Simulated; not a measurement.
# L1₀ (CuAu-type) CuAu

Level of theory: HSE06-D3(BJ) (plane waves, PAW).

Numerical settings: plane-wave cutoff 460 eV, 10×10×8 k mesh (along the axes of the cell as run), Fermi–Dirac smearing 0.05 eV, no spin polarisation, scalar-relativistic PAW data made under PBE.

Cell (relaxed at this level):

```xyz
2
Lattice="2.8480 0.0000 0.0000 0.0000 2.8480 0.0000 0.0000 0.0000 3.4455" Properties=species:S:1:pos:R:3 pbc="T T T"
Cu     0.0000     0.0000     0.0000
Au     1.4240     1.4240     1.7228
```

```yaml
lattice constant a (two-atom tetragonal cell): 2.848 Å
c axis length (two-atom tetragonal cell): 3.446 Å
```

Measured, for comparison: lattice constant a 2.8 Å (temperature not stated, no zero-point or thermal correction; as tabulated in Nepal et al. (2019), arXiv:1905.09348); lattice parameter c 3.67 Å (temperature not stated, no zero-point or thermal correction; as tabulated in Mehl et al. (2016), arXiv:1607.02532). Computed (rounded) less measured: lattice constant a +1.7 %, lattice parameter c -6.1 %.

Note: the run has no spin polarisation, so it can have missed a magnetic state.

Spin–orbit coupling is not included; it can shift volumes and moduli of such heavy elements.

Static lattice: no zero-point or thermal effects.

Computing time: roughly 40 core-minutes.
